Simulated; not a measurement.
```yaml
crystal:
  lattice:
    - [0.00000, -3.01041, 0.00000]
    - [11.86204, 0.00000, -2.91132]
    - [0.00110, 0.00000, 5.76852]
  atoms:
    - { symbol: Ga, position: [0.00000, 0.09164, 0.79478] }
    - { symbol: Al, position: [0.50000, 0.58749, 0.79499] }
    - { symbol: Ga, position: [0.00000, 0.90836, 0.20522] }
    - { symbol: Al, position: [0.50000, 0.41251, 0.20501] }
    - { symbol: Al, position: [0.00000, 0.65062, 0.30879] }
    - { symbol: Ga, position: [0.50000, 0.16579, 0.32150] }
    - { symbol: Al, position: [0.00000, 0.34938, 0.69121] }
    - { symbol: Ga, position: [0.50000, 0.83421, 0.67850] }
    - { symbol: O, position: [0.00000, 0.17084, 0.11016] }
    - { symbol: O, position: [0.50000, 0.65302, 0.10667] }
    - { symbol: O, position: [0.00000, 0.82916, 0.88984] }
    - { symbol: O, position: [0.50000, 0.34698, 0.89333] }
    - { symbol: O, position: [0.00000, 0.18381, 0.57478] }
    - { symbol: O, position: [0.50000, 0.66382, 0.55839] }
    - { symbol: O, position: [0.00000, 0.81619, 0.42522] }
    - { symbol: O, position: [0.50000, 0.33618, 0.44161] }
    - { symbol: O, position: [0.00000, 0.49261, 0.25448] }
    - { symbol: O, position: [0.50000, 0.99898, 0.25953] }
    - { symbol: O, position: [0.00000, 0.50739, 0.74552] }
    - { symbol: O, position: [0.50000, 0.00102, 0.74047] }
```

The mixing enthalpy is taken against the end members in the beta-gallia type (which need not be the stable form of Al2O3), relaxed in the same cell and mesh.

Level of theory: PBE (plane waves to 420 eV, PAW). No spin–orbit coupling; PBE gaps are too small against experiment. Its k-point mesh 7×2×4, Fermi–Dirac width 0.01 eV.

Problem. Give the composition and order of this alloy cell, and its volume, bond lengths, mixing enthalpy and gap.

Solution. A 20-atom cell of (Ga,Al)2O3 started in the beta-gallia structure, site fractions Ga 0.500, Al 0.500, short-range order +0.50 in the first shell of the mixed sites (0 is random, a negative value favours unlike neighbours), space group P2/m at the end, an ordered arrangement that its symmetry holds.
```
Quantity                                                                                               Result
----------------------------------------------------------  -------------------------------------------------
volume per atom                                                                                      10.30 Å³
Ga–O bonds                                                       1.949 Å on average, from 1.846 to 2.073 (20)
Al–O bonds                                                       1.897 Å on average, from 1.781 to 2.063 (20)
mixing enthalpy per site of the mixed sublattice                                                       25 meV
departure of the mean lattice parameter from Vegard's line  under 0.15 %, inside the noise of the relaxations
PBE gap over the mesh and listed points off it                                                        2.73 eV
```
